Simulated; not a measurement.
```
Si
1.0
    0.03911     2.73515     2.73515
    2.73515     0.03911     2.73515
    2.77427     2.77427     0.00000
Si
2
Direct
  0.00182   0.00182   0.99818
  0.24818   0.24818   0.25182
```

No spin polarisation.

Method: PBE (plane waves to 420 eV, PAW, no spin-orbit coupling). Settings: 10×10×10 k-points, 0.05 eV Fermi–Dirac smearing.

**Question.** Predict the gap character and pressure.

**Answer.** 
- Gap character: indirect, Γ → Γ–X (93 % along)
- Pressure (mean of the normal stresses, compression positive): 0.01 GPa

The cells carry an imposed strain or load. Whether these cells are dynamically stable was not tested. The cell was made from Si in the diamond structure (space group Fd-3m, No. 227) by this change: tensor shear ε_xy = +1.43 %.

The program is an electronic-structure code.
